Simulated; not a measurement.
Effect of biaxial strain +0.50 %, plane normal [001], relaxed out of plane on CdF2

The parent structure is CdF₂ in the fluorite structure (space group Fm-3m, No. 225; a = 5.384 Å). Axes: x, y, z lie along the cube axes.

Now apply this change: tensile biaxial strain of 0.50 % in the plane normal to [001], as in epitaxy on a mismatched substrate; the out-of-plane cell vector and the atoms relax.

Calculations: unnamed code, PBEsol, PAW, cutoff 420 eV, without spin-orbit coupling. Γ-centred 11×11×11 mesh, Fermi–Dirac width 0.05 eV.

- Volume per atom = 13.09 Å³ (base 13.01 Å³)
- Space group = I4/mmm (No. 139) (base Fm-3m (No. 225))
- Shortest interatomic distance = 2.336 Å (base 2.331 Å)
- Energy relative to the base (free energy F) = +0.4 meV/atom
- Pressure (mean of the normal stresses, compression positive) = -0.66 GPa (base 0.00 GPa)
- Band gap = 2.92 eV (base 2.94 eV)
- Gap character = indirect, G → Γ
- Smallest direct gap = 3.41 eV (base 3.43 eV)
- Electron mass = 0.37 mₑ (at Γ) (base 0.37 mₑ (at Γ))
- Out-of-plane strain = -0.39 %

Final structure (turned so that z lies along the plane normal):

```
CdF2
1.0
    3.82607     0.00000     0.00000
    0.00000     3.82607     0.00000
    1.91303    -1.91303     2.68160
Cd F
1 2
Direct
  0.00000   0.00000   0.00000
  0.75000   0.75000   0.50000
  0.25000   0.25000   0.50000
```

Masses are band curvatures over ±0.01 Å⁻¹ around the edge. No phonon test of stability was made. k-point labels follow each cell's own Brillouin zone.
